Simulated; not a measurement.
**Energy of SiSe2 (hypothetical 2H-MoS2-type structure, space group No. 194) less that of SiSe2 (space group No. 72), by level of theory**

No measured value is used here.

```tsv
level (code)	value (meV/atom)
PBE	523
PBEsol	403
PBE-D3(BJ)	…
```

### Question
Complete the blanks.

### Answer

- PBE-D3(BJ), value (meV/atom): 396

Each level is taken at its own relaxed cell. The program's density-functional and Hartree–Fock values are scalar-relativistic unless marked +SOC, with PAW data made under PBE.
